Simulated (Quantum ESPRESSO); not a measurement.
## Convergence test for ZnS (P6_3mc, 28 atoms in the cell)

```yaml
crystal:
  lattice:
    - [3.76065, 0.00000, 0.00000]
    - [-1.88032, 3.25682, 0.00000]
    - [0.00000, 0.00000, 43.05950]
  atoms:
    - { symbol: Zn, position: [0.66667, 0.33333, 0.07150] }
    - { symbol: Zn, position: [0.33333, 0.66667, 0.57150] }
    - { symbol: Zn, position: [0.00000, 0.00000, 0.64290] }
    - { symbol: Zn, position: [0.00000, 0.00000, 0.14290] }
    - { symbol: Zn, position: [0.33333, 0.66667, 0.78570] }
    - { symbol: Zn, position: [0.66667, 0.33333, 0.28570] }
    - { symbol: Zn, position: [0.00000, 0.00000, 0.35720] }
    - { symbol: Zn, position: [0.00000, 0.00000, 0.85720] }
    - { symbol: Zn, position: [0.66667, 0.33333, 0.92860] }
    - { symbol: Zn, position: [0.33333, 0.66667, 0.42860] }
    - { symbol: Zn, position: [0.33333, 0.66667, 0.21430] }
    - { symbol: Zn, position: [0.66667, 0.33333, 0.71430] }
    - { symbol: Zn, position: [0.33333, 0.66667, 0.00000] }
    - { symbol: Zn, position: [0.66667, 0.33333, 0.50000] }
    - { symbol: S, position: [0.33333, 0.66667, 0.48200] }
    - { symbol: S, position: [0.66667, 0.33333, 0.98200] }
    - { symbol: S, position: [0.33333, 0.66667, 0.05360] }
    - { symbol: S, position: [0.66667, 0.33333, 0.55360] }
    - { symbol: S, position: [0.66667, 0.33333, 0.33930] }
    - { symbol: S, position: [0.33333, 0.66667, 0.83930] }
    - { symbol: S, position: [0.00000, 0.00000, 0.41070] }
    - { symbol: S, position: [0.00000, 0.00000, 0.91070] }
    - { symbol: S, position: [0.66667, 0.33333, 0.76780] }
    - { symbol: S, position: [0.33333, 0.66667, 0.26780] }
    - { symbol: S, position: [0.00000, 0.00000, 0.19640] }
    - { symbol: S, position: [0.00000, 0.00000, 0.69640] }
    - { symbol: S, position: [0.66667, 0.33333, 0.12500] }
    - { symbol: S, position: [0.33333, 0.66667, 0.62500] }
```

Computed with PBE, PSlibrary PAW (PBE) pseudopotentials (plane waves; Quantum ESPRESSO).

The starting cell comes from a database of computed structures (which also holds hypothetical and non-ambient phases and stackings), without a prior relaxation at this level. Its lattice was rescaled by a random factor within 2.5 % of one. In the base run, with a pressure of about 5 GPa the cell is away from its equilibrium volume at this level.

Held fixed: occupations = fixed; potentials = {Zn: Zn.pbe-dn-kjpaw_psl.1.0.0.UPF, S: S.pbe-n-kjpaw_psl.1.0.0.UPF}; K_POINTS = automatic 4 4 1 0 0 0; nbnd = 132; conv_thr = 1e-09 Ry; mixing_beta = 0.5. Moved along with it: ecutrho.

ΔF is the free energy per atom less that of the last row (75 Ry).

The series runs over ecutwfc = 20 Ry; 25 Ry; 30 Ry; 35 Ry; 40 Ry; 45 Ry; 50 Ry; 57 Ry; 65 Ry; 75 Ry.

Task: From which setting on does the energy stay within 2 meV/atom of the last one?

Result: From ecutwfc = 65 Ry on; the one before it is off by 7.4 meV/atom. Only the last setting checks this, so the series should go further.

Task: From which setting on does the pressure stay within 1 GPa of the last one?

Result: From ecutwfc = 40 Ry on; the one before it is off by 5.5 GPa. The value it settles on is 5.6 GPa at this level of theory and with the other settings as held.

| ecutwfc | ΔF (meV/atom) | pressure (GPa) | largest force (eV/Å) | gap on the mesh (eV) | plane waves | iterations |
|---|---|---|---|---|---|---|
| 20 Ry | 14131.6 | -462.50 | 0.076 | 2.403 | 5401 | 16 |
| 25 Ry | 3057.5 | -133.10 | 0.043 | 2.427 | 7545 | 13 |
| 30 Ry | 550.1 | -28.48 | 0.040 | 2.350 | 9897 | 14 |
| 35 Ry | 88.1 | 0.15 | 0.040 | 2.308 | 12525 | 14 |
| 40 Ry | 40.8 | 5.48 | 0.040 | 2.297 | 15248 | 13 |
| 45 Ry | 37.7 | 5.26 | 0.040 | 2.298 | 18243 | 13 |
| 50 Ry | 25.3 | 4.80 | 0.040 | 2.301 | 21294 | 14 |
| 57 Ry | 7.4 | 5.10 | 0.040 | 2.303 | 26037 | 13 |
| 65 Ry | 0.63 | 5.58 | 0.040 | 2.304 | 31574 | 14 |
| 75 Ry | 0.00 | 5.61 | 0.040 | 2.304 | 39098 | 13 |

The gap is read on the k-point mesh of the run and can differ from the gap over the whole zone at this level.
